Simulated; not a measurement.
Consider a 16-atom cell of (Pb,Sn)Se started in the rock salt structure, site fractions Pb 0.875, Sn 0.125, short-range order -0.14 in the first shell of the mixed sites (0 is random, a negative value favours unlike neighbours), space group Fm-3m at the end, an ordered arrangement that its symmetry holds. Its start:

```yaml
crystal:
  lattice:
    - [0.00000, 6.19174, 6.19174]
    - [6.19174, 0.00000, 6.19174]
    - [6.19174, 6.19174, 0.00000]
  atoms:
    - { symbol: Pb, position: [0.00000, 0.00000, 0.00000] }
    - { symbol: Sn, position: [0.00000, 0.00000, 0.50000] }
    - { symbol: Pb, position: [0.00000, 0.50000, 0.00000] }
    - { symbol: Pb, position: [0.00000, 0.50000, 0.50000] }
    - { symbol: Pb, position: [0.50000, 0.00000, 0.00000] }
    - { symbol: Pb, position: [0.50000, 0.00000, 0.50000] }
    - { symbol: Pb, position: [0.50000, 0.50000, 0.00000] }
    - { symbol: Pb, position: [0.50000, 0.50000, 0.50000] }
    - { symbol: Se, position: [0.24892, 0.24892, 0.25108] }
    - { symbol: Se, position: [0.25000, 0.25000, 0.75000] }
    - { symbol: Se, position: [0.24892, 0.75108, 0.25108] }
    - { symbol: Se, position: [0.24892, 0.75108, 0.74892] }
    - { symbol: Se, position: [0.75108, 0.24892, 0.25108] }
    - { symbol: Se, position: [0.75108, 0.24892, 0.74892] }
    - { symbol: Se, position: [0.75000, 0.75000, 0.25000] }
    - { symbol: Se, position: [0.75108, 0.75108, 0.74892] }
```

The mixing enthalpy is taken against the end members in the rock salt type (which need not be the stable form of SnSe), relaxed in the same cell and mesh, with SnSe held in the symmetric form, which may not be a minimum.

Levels used, each named beside its values: PBE (plane waves to 420 eV, PAW); HSE06 (plane waves to 420 eV, PAW). Geometries and values that name no level are of the first. Scalar-relativistic, without spin–orbit coupling; with elements this heavy it can move edges by tenths of an eV. Its k-point mesh 4×4×4, Fermi–Dirac width 0.01 eV. HSE06 ran on meshes of its own (3×3×3); its edges and gaps are taken over the mesh and over extra points off it, mostly where PBE has its edges.

```csv
end member,weight,volume per atom (Å³)
PbSe,0.875,30.12
SnSe,0.125,27.82
```

Predict the alloy's volume, bond lengths, mixing enthalpy and gap.

volume per atom: 29.78 Å³
Pb–Se bonds: 3.104 Å on average, from 3.100 to 3.132 (42)
Se–Sn bonds: 3.067 Å on average, from 3.067 to 3.067 (6)
mixing enthalpy per site of the mixed sublattice: 5 meV
departure of the mean lattice parameter from Vegard's line: under 0.15 %, inside the noise of the relaxations
PBE gap over the mesh and listed points off it: 0.06 eV
HSE06 gap (3×3×3 mesh): 0.41 eV
